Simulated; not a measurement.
A set of related cells and their work function (top / bottom face where they differ).

Cell A: a slab of Mo (bcc, Im-3m) cut along (110), 7 atoms, oblique cell of 3.16 × 2.74 Å (7.1 Å²), symmetry Cmmm within 0.02 Å, 13.2 Å thick under 16 Å of vacuum, in-plane vectors held at the crystal's; planes from bottom to top: Mo × 7; all atoms within 0.5 Å of the crystal's sites, in a cell too small to show a reconstruction; spin state with PBE: run without spin, k-point mesh 18×21×1.
```xyz
7
Lattice="3.1611 0.0000 0.0000 1.5805 2.2352 0.0000 0.0000 0.0000 29.4114" Properties=species:S:1:pos:R:3 pbc="T T T"
Mo     0.0000     0.0000     8.0918
Mo     1.5805     0.0000    10.2221
Mo     0.0000     0.0000    12.4693
Mo     1.5805     0.0000    14.7057
Mo     0.0000     0.0000    16.9421
Mo     1.5805     0.0000    19.1892
Mo     0.0000     0.0000    21.3195
```

Cell B: a slab of Mo (bcc, Im-3m) cut along (110), 15 atoms, oblique cell of 6.32 × 2.74 Å (14.1 Å²), symmetry P1 within 0.02 Å, 14.3 Å thick under 16 Å of vacuum, in-plane vectors held at the crystal's; planes from bottom to top: Mo2 × 7 | H; added, foreign or displaced atoms, above the top plane: H bound to 3 Mo at 1.93–2.05 Å; spin state with PBE: run without spin, k-point mesh 9×21×1.
```xyz
15
Lattice="6.3222 0.0000 0.0000 1.5805 2.2352 0.0000 0.0000 0.0000 30.4054" Properties=species:S:1:pos:R:3 pbc="T T T"
Mo     0.0005    -0.0027     8.0869
Mo     3.1615    -0.0031     8.0871
Mo     4.7418    -0.0032    10.2169
Mo     1.5811    -0.0029    10.2174
Mo     0.0004    -0.0028    12.4653
Mo     3.1617    -0.0034    12.4649
Mo     4.7428    -0.0023    14.7017
Mo     1.5810    -0.0034    14.6998
Mo     0.0007    -0.0035    16.9352
Mo     3.1647    -0.0005    16.9383
Mo     4.7444    -0.0126    19.1729
Mo     1.5792    -0.0006    19.1862
Mo    -0.0112    -0.0047    21.3649
Mo     3.1722    -0.0481    21.3273
H      1.5707     0.6153    22.4201
```

Cell C: a slab of Mo (bcc, Im-3m) cut along (110), 8 atoms, oblique cell of 3.16 × 2.74 Å (7.1 Å²), symmetry Cm within 0.02 Å, 14.4 Å thick under 16 Å of vacuum, in-plane vectors held at the crystal's; planes from bottom to top: Mo × 7 | H; added, foreign or displaced atoms, above the top plane: H bound to 3 Mo at 1.91–2.02 Å; spin state with PBE: run without spin, k-point mesh 18×21×1.
```yaml
crystal:
  lattice:
    - [3.16109, 0.00000, 0.00000]
    - [1.58054, 2.23523, 0.00000]
    - [0.00000, 0.00000, 30.40543]
  atoms:
    - { symbol: Mo, position: [0.00085, 0.99826, 0.26577] }
    - { symbol: Mo, position: [0.50081, 0.99831, 0.33582] }
    - { symbol: Mo, position: [0.00077, 0.99838, 0.40977] }
    - { symbol: Mo, position: [0.50035, 0.99921, 0.48330] }
    - { symbol: Mo, position: [0.00030, 0.99940, 0.55685] }
    - { symbol: Mo, position: [0.50239, 0.99525, 0.63048] }
    - { symbol: Mo, position: [0.01263, 0.97495, 0.70261] }
    - { symbol: H, position: [0.36524, 0.26958, 0.73785] }
```

Plane-wave PAW calculations with the program, its default PAW set, cutoff 420 eV, 500 eV for r2SCAN. The structures are at rest with PBE, within the held lattices; other levels are single points on them. Neutral cells; Fermi-Dirac smearing of at most 0.10 eV in the solids, energies taken to zero width. The lattices are those relaxed with PBE, so at other levels the solids can be strained, which adds to the spread. No structure search was made; lower ones may exist. No correction for cell size. Spin-orbit coupling is left out. A dispersion term ran beside these levels; it doesn't touch the electrons. Vacuum level less Fermi level; the slabs are metallic.

Problem. What does PBE give for the work function (top / bottom face where they differ) of each cell (eV)?

Solution. 
```json
[
 {"system": "A", "PBE": "4.54"},
 {"system": "B", "PBE": "4.61 / 4.54"},
 {"system": "C", "PBE": "4.61 / 4.54"}
]
```

With PBE the top face's value is lowest for A and highest for B and C.

Problem. How do the other levels compare?

Solution. 
```tsv
cell	r2SCAN
A	4.58
B	4.63 / 4.57
C	4.61 / 4.57
```

With r2SCAN the top face's value differs by no more than 0.05 eV between the cells.
